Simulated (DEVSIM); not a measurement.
Structure: abrupt GaP n-p junction, at 300 K.

```csv
layer (left to right),material,thickness (μm),Nd (cm⁻³),Na (cm⁻³),τn (s),τp (s)
1,GaP,42.0,3.4e15,-,6.2e-7,6.2e-7
2,GaP,51.0,-,6.6e17,6.2e-7,6.2e-7
```

Left contact: ohmic. Right contact: ohmic. Voltage is applied to the left contact. Recombination: SRH at mid-gap, Auger. Mobility is constant in doping.

The device is made up for the run: typed textbook-type constants, with dimensions and the other settings drawn at random. Values at 300 K.

```tsv
parameter	GaP
gap (eV)	2.26
affinity (eV)	3.8
permittivity	11.1
Nc (cm⁻³)	1.8e19
Nv (cm⁻³)	1.9e19
μn (cm²/Vs)	250
μp (cm²/Vs)	150
Cn (cm⁶/s)	1e-30
Cp (cm⁶/s)	1e-30
```

DEVSIM, 1D drift-diffusion, Boltzmann statistics, complete ionisation; no tunnelling, impact ionisation, image-force lowering or self-heating.

The minority lifetime in layer 2 was swept, all else fixed.

```
minority lifetime in layer 2 (s)  dark forward voltage at 100 A/cm² (V)
--------------------------------  -------------------------------------
1.9e-8                                                            2.222
6.2e-8                                                            2.205
1.9e-7                                                              [?]
6.2e-7                                                            2.181
1.9e-6                                                            2.176
6.2e-6                                                            2.173
1.9e-5                                                            2.172
```

Problem. Some entries are withheld; supply them.

Solution. 
- 1.9e-7, dark forward voltage at 100 A/cm² (V): 2.191
